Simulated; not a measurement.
ZnO: response to strain

Take ZnO in the wurtzite structure (space group P6_3mc, No. 186; a = 3.1869 Å, c = 5.1526 Å) as the base. Axes: x lies along a and z along c of the hexagonal cell.

Strains are applied to the cell and any free atomic positions relax.

The values are results of DFT with LDA, PAW potentials and a 420 eV plane-wave cutoff, without spin-orbit coupling, not measurements.

Candidates:
(a) uniaxial strain ε_zz = −1.20 %
(b) uniaxial strain ε_zz = −2.40 %
(c) uniaxial strain ε_zz = −3.00 %
(d) uniaxial strain ε_zz = −0.60 %
(e) uniaxial strain ε_zz = −1.80 %

Notes on the quantities. energy relative to the base: free energy F.

Task: Order them by energy relative to the base, highest first.

Result: (c) uniaxial strain ε_zz = −3.00 % (+7.5 meV/atom), (b) uniaxial strain ε_zz = −2.40 % (+4.8 meV/atom), (e) uniaxial strain ε_zz = −1.80 % (+2.7 meV/atom), (a) uniaxial strain ε_zz = −1.20 % (+1.2 meV/atom), (d) uniaxial strain ε_zz = −0.60 % (+0.3 meV/atom)

Stability against distortions was not tested.
